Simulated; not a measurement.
Base system: P in the black-P type structure (space group Cmce, No. 64; a = 3.3022 Å, b = 10.6908 Å, c = 4.4667 Å; layered, stacked along the Cartesian y axis). Axes: x, y, z lie along a, b, c of the conventional cell.

All numbers come from r2SCAN+rVV10 (PAW; 500 eV plane waves; scalar-relativistic without spin-orbit coupling).

For the base:

| Item | Value |
|---|---|
| Pressure | 0.0 GPa |
| Shortest interatomic distance | 2.213 Å |
| Band gap | zero |

It is then changed as follows: biaxial strain −2.56 %, plane normal [001], relaxed out of plane (Cartesian); in-plane vectors clamped, the third vector and the atoms free.

Problem. How does this affect the pressure, shortest interatomic distance and band gap?

Solution. The pressure (mean of the normal stresses, compression positive) goes from zero to 2.3 GPa; the shortest interatomic distance decreases by 0.0213 Å to 2.191 Å; the band gap remains zero.

A case with no gap was solved on a k-mesh chosen for an insulator, which is coarse for it. Stability against distortions was not tested. Gaps under 0.05 eV, about the width of the smearing, are given as zero. The zero or small gap of P can change with the level of theory.
